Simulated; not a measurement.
The parent structure is Cr in the bcc (W type) structure (space group Im-3m, No. 229; a = 2.814 Å; non-magnetic).

The other end (x = 1) is Fe in the bcc (W type) structure (space group Im-3m, No. 229; ferromagnetic): 10.82 Å³/atom, gap zero.

Method: plane-wave PAW DFT at the PBEsol level (unnamed code 420 eV), scalar-relativistic without spin-orbit coupling.

For the base:

The magnetic state is non-magnetic.

The change: a fraction x = 0.75 of the Cr sites is given to Fe, ordered in a cell of 4 atoms (starting symmetry P4/mmm) and fully relaxed.

Starting cell:

```
CrFe3
1.0
    0.00000    -2.79385     0.00000
    0.00000     0.00000    -2.79385
    5.58770     0.00000     0.00000
Cr Fe
1 3
Direct
  0.00000   0.00000   0.00000
  0.50000   0.50000   0.75000
  0.00000   0.00000   0.50000
  0.50000   0.50000   0.25000
```

Q: What happens to the magnetic state?

A: The magnetic state changes from non-magnetic to ferrimagnetic: the Fe moments (1.8 to 2.4 μB) are parallel, and Cr carries a small opposite one (0.2 μB).

Q: What happens to the mixing energy?

A: The mixing energy amounts to +0.06 eV/atom (to 0.01 eV only: unlike meshes or grids).

The magnetic state is the one reached from the starting moments; the real material's order can differ, and small cells can't hold many antiferromagnetic ones. These are small ordered cells, not random alloys; other orderings at the same x differ. Whether these cells are dynamically stable was not tested. Starting moments died away, wholly or in part, for x(Fe) = 0.75, 4 atoms, P4/mmm and the base; another magnetic solution may exist. Spin-polarised in the final run: CrFe3 and Fe; the other runs are not. Real Cr is antiferromagnetic at low temperature and ambient pressure, an order that this cell doesn't hold.
